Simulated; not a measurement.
Consider O vacancy in TiO2 (Pbca), charge state +2. The step: one O atom jumps into the vacancy from a nearby O site; the atom moves 2.20 Å along (0.12, -0.19, 0.22) of the unit cell; the moving atom starts with neighbours Ti at 1.95, Ti at 1.99, Ti at 2.03 Å and ends with 2 Ti at 1.92, Ti at 2.15 Å. DFT values are from the program (plane-wave PAW, 420 eV unless said) in a cell of 96 host sites, spin-restricted, static, with no finite-size correction. The charge state is imposed; whether it is stable for some Fermi level was not computed. Forms of the defect that were not tried may lie lower. The start lies 0.48 eV above the end of the step (PBE, the Γ point alone). For the PBE band: the saddle point's order was not checked.

```json
[
 {"Level": "CHGNet universal potential (has no charge state), its own band", "Forward barrier (eV)": "0.26", "Cost of the band or of the saddle's single point": "-"},
 {"Level": "PBE, the Γ point alone, band relaxed", "Forward barrier (eV)": "0.05", "Cost of the band or of the saddle's single point": "roughly 30 core-minutes"},
 {"Level": "PBE, a 2×2×2 k-point mesh shifted by half a step, same geometries", "Forward barrier (eV)": "0.04", "Cost of the band or of the saddle's single point": "around 8 core-minutes (rough)"},
 {"Level": "r2SCAN at 500 eV, the Γ point alone, same geometries", "Forward barrier (eV)": "___", "Cost of the band or of the saddle's single point": "around 2.5 core-minutes (rough)"}
]
```

Task: Fill in the missing entries.

Result: 
- r2SCAN at 500 eV, the Γ point alone, same geometries, Forward barrier (eV): 0.02

The program is an electronic-structure code.
